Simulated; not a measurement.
Cost and result by functional for the surface energy of the (31-43) surface of hcp Zn in its 1x1 cell, outermost plane spacing 0.10 Å in the ideal cut, in the program (plane waves, PAW). Single points on the PBE structure, on one kind of machine; costs are rough ratios of the slab run's core time (references not counted) to the cheapest single point. r2SCAN's cost holds its higher cutoff (500 against 420 eV). Differences are taken against r2SCAN for comparison alone: no measured value is at hand, so the table doesn't rank accuracy.

Slab: 36 atoms, 10.2 Å thick at the start (thin: gaps and levels are the slab's own); k 7x4x1, smearing 0.1 eV, dipole-corrected; all atoms relaxed; start symmetry kept, larger cells not searched; no spin, no spin-orbit, no U. These notes are the PBE run's.

```tsv
functional	relative cost	surface energy (J/m²)	less r2SCAN (J/m²)
RPBE	1	0.63	-0.38
PBEsol	2	1.06	0.04
LDA	2	1.15	0.14
r2SCAN	2	1.01	0.00
PBE (the relaxed run's value)	–	0.80	-0.21
```

The values span 0.51 J/m², while the single points' costs differ by a factor of roughly 2. That doesn't show RPBE to be the cheaper functional: LDA and GGAs cost about the same per step at equal cutoff and k-mesh, and step counts and machine load scatter such timings. Differences are of unrounded values.

The program is a code for electronic structure.
